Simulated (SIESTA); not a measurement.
**A short convergence ladder for black phosphorus (4 atoms in the cell, one moved off its site, which lowers the symmetry to Cm)**

```yaml
crystal:
  lattice:
    - [1.64672, -5.21380, 0.00000]
    - [1.64672, 5.21380, 0.00000]
    - [0.00000, 0.00000, 4.35810]
  atoms:
    - { symbol: P, position: [0.10170, 0.89830, 0.93087] }
    - { symbol: P, position: [0.39830, 0.60170, 0.41940] }
    - { symbol: P, position: [0.60170, 0.39830, 0.58060] }
    - { symbol: P, position: [0.89830, 0.10170, 0.08060] }
```

Base method: GGA PBE, numerical atomic orbitals DZP, PseudoDojo PBE standard norm-conserving potentials (rewritten from UPF to PSML) run with SIESTA 5.4.2.

Base settings: XC.functional = GGA; XC.authors = PBE; potentials = PseudoDojo PBE standard; PAO.BasisSize = DZP; PAO.EnergyShift = 0.005 Ry; MeshCutoff = 400 Ry; kgrid.MonkhorstPack = 4 4 3; OccupationFunction = FD; ElectronicTemperature = 0.05 eV; MaxSCFIterations = 150.

Core times come from one kind of shared machine, to one figure; runs under 30 s give none.

**The width of Fermi-Dirac smearing**

The mesh stays at the base's, so the ladder's end is converged at best in this setting alone.

Only quantities that move along the ladder and can be compared are tabulated.

```csv
ElectronicTemperature,free energy less the last step's (meV/atom),pressure (GPa),largest difference of a force vector from the last step's (eV/Å),core time / last (rough)
1 eV,-512.52,7.18,0.589,1
0.5 eV,-77.14,4.50,0.176,1
0.2 eV,-5.51,4.42,0.071,1
0.1 eV,-0.93,4.46,0.042,1.0
0.02 eV,0.00,4.43,0.000,1
```

Widest ElectronicTemperature that holds the free energy within 5 meV/atom of the last step, with all finer ones: 0.1 eV; the step before is off by 5.5 meV/atom.

Widest ElectronicTemperature that holds the pressure within 0.1 GPa of the last step, with all finer ones: 0.5 eV; the step before is off by 2.7 GPa.

Widest ElectronicTemperature that holds the forces within 0.02 eV/Å: not settled: the last two steps still differ by 0.042 eV/Å, over half the tolerance, so the ladder does not show it.

On the base run: the starting cell has typed, rounded lattice constants, without a prior relaxation at this level. Its lattice was rescaled by up to half a per cent. One atom was moved a little off its site on purpose. Values carry the incompleteness of an atom-centred basis. In the base run, with a pressure of about 4 GPa the cell is away from its equilibrium volume at this level.
